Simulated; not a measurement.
Spacing of the highest filled and lowest empty level at the zone centre in eight small model glasses of hand-chosen composition and density, fast-quenched (anions pushed apart in CHGNet runs), each at its PBE geometry, by PBE and by r2SCAN (plane waves, PAW). The cells are eight that show no moments and no lower geometry on charging where those were tested, and have a gap at both levels; defect levels can set the spacings. Formal charges balance in the six cells without carbon, but not in the two with it if carbon is counted as 4+ or 4−.

| cell | quench by | pressure (GPa) | levels at the gap | PBE (eV) | experiment, tabulated (eV) |
|---|---|---|---|---|---|
| Zr20O43La2 | CHGNet | -2.4 | spread | 3.60 | - |
| Ti20O37N2 | CHGNet | 0.9 | localised at the filled edge | 2.19 | - |
| Si24O51Lu2 | CHGNet | 0.0 | localised at the filled edge | 4.38 | - |
| Hf6Si18O48 | CHGNet | -0.3 | localised at the filled edge | 3.95 | - |
| Si18B8C12N26 | CHGNet | -2.0 | spread | 0.77 | - |
| Si24O48C | CHGNet | 0.0 | localised at the filled edge | 3.31 | - |
| Si24O49Li2 | CHGNet | 0.0 | localised at the filled edge | 3.49 | - |
| Al28O44Hf | CHGNet | 2.5 | localised at the filled edge | 3.24 | - |

### Question
What does r2SCAN give, and how does it move these values against PBE?

### Answer
Zr20O43La2 4.05, Ti20O37N2 2.47, Si24O51Lu2 5.00, Hf6Si18O48 4.39, Si18B8C12N26 0.87, Si24O48C 3.67, Si24O49Li2 4.12, Al28O44Hf 3.86 eV. It raises them by +0.10 to +0.63 eV, +0.44 eV on average. A straight line through the eight gives r2SCAN = 1.14 × PBE +0.02 eV, with a scatter of 0.10 eV.
